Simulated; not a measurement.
Base system: GaSb in the zinc blende structure (space group F-43m, No. 216; a = 6.132 Å).

Perturbation: As takes the place of Sb on all its sites; the structure is relaxed again.

Levels (PAW): r2SCAN (500 eV, without spin-orbit coupling); HSE06+SOC (420 eV, noncollinear with spin-orbit coupling).

The geometry is relaxed with r2SCAN.

| Property | Value for the relaxed GaAs |
|---|---|
| r2SCAN valence-band top at Γ | 0.00, 0.00, 0.00 eV |
| r2SCAN lowest conduction level above the VBM at special points | Γ 0.96 eV; L 1.35 eV; X 1.78 eV |

**Question.** Predict the valence-band top at Γ and lowest conduction level above the VBM at special points of this GaAs from HSE06+SOC.

**Answer.** The valence-band top at Γ (three highest Kramers pairs, from the VBM) changes from 0.00, 0.00, 0.00 eV to 0.00, 0.00, -0.36 eV; the lowest conduction level above the VBM at special points becomes Γ 1.24 eV; L 1.62 eV; X 1.95 eV (r2SCAN: Γ 0.96 eV; L 1.35 eV; X 1.78 eV). The threefold valence maximum splits by Δso ≈ 0.36 eV.

Single points use the geometry relaxed with r2SCAN. Differences between runs with and without spin-orbit coupling are approximate. The levels and masses belong to the bands next to the band gap. Stability against distortions was not tested.
